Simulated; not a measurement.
## ZnInGaO4: response to strain

The reference is ZnInGaO4 (space group R3m, No. 160).

```
ZnInGaO4
1.0
    1.67802     0.96880     8.70383
   -1.67802     0.96880     8.70383
    0.00000    -1.93761     8.70383
In Ga Zn O
1 1 1 4
Direct
  0.99692   0.99692   0.99692
  0.21295   0.21295   0.21295
  0.78120   0.78120   0.78120
  0.13648   0.13648   0.13648
  0.87896   0.87896   0.87896
  0.28877   0.28877   0.28877
  0.70473   0.70473   0.70473
```

Cartesian axes are those of the cell as printed.

Strains are applied to the cell and any free atomic positions relax; under biaxial strain the out-of-plane vector relaxes too.

Level of theory: PBE (PAW; 420 eV plane waves; scalar-relativistic without spin-orbit coupling).

Notes on the quantities. energy relative to the base: free energy F.

```tsv
case	volume per atom	energy relative to the base	electron mass	width of the top valence band	band gap
base	12.13 Å³	0 meV/atom	0.17 mₑ along c, 0.19 mₑ across (at Γ)	0.45 eV	1.11 eV
biaxial strain −3.73 %, plane normal [001], relaxed out of plane	11.62 Å³	+30 meV/atom	0.18 mₑ out of plane, 0.20 mₑ in plane (at Γ)	0.85 eV	1.12 eV
biaxial strain −1.21 %, plane normal [001], relaxed out of plane	11.97 Å³	+2.9 meV/atom	0.17 mₑ out of plane, 0.19 mₑ in plane (at Γ)	0.54 eV	1.12 eV
biaxial strain −0.54 %, plane normal [001], relaxed out of plane	12.06 Å³	+0.6 meV/atom	0.17 mₑ out of plane, 0.19 mₑ in plane (at Γ)	0.48 eV	1.12 eV
biaxial strain +4.09 %, plane normal [001], relaxed out of plane	12.62 Å³	+27 meV/atom	0.17 mₑ (at Γ)	0.49 eV	0.84 eV
isotropic strain −4.82 %	10.46 Å³	+146 meV/atom	0.24 mₑ (at Γ)	0.68 eV	1.69 eV
isotropic strain +2.22 %	12.95 Å³	+24 meV/atom	0.14 mₑ along c, 0.16 mₑ across (at Γ)	0.33 eV	0.87 eV
uniaxial strain ε_yy = +1.02 %	12.25 Å³	+0.9 meV/atom	0.17 mₑ along z, 0.18 mₑ across (at Γ)	–	1.07 eV
tensor shear ε_xz = +1.54 %	12.13 Å³	+2.1 meV/atom	0.17 mₑ along z, 0.18 mₑ across (at Γ)	–	1.10 eV
```

Masses are band curvatures over ±0.01 Å⁻¹ around the edge. Gaps are read on the SCF mesh and a high-symmetry path. Stability against distortions was not tested.
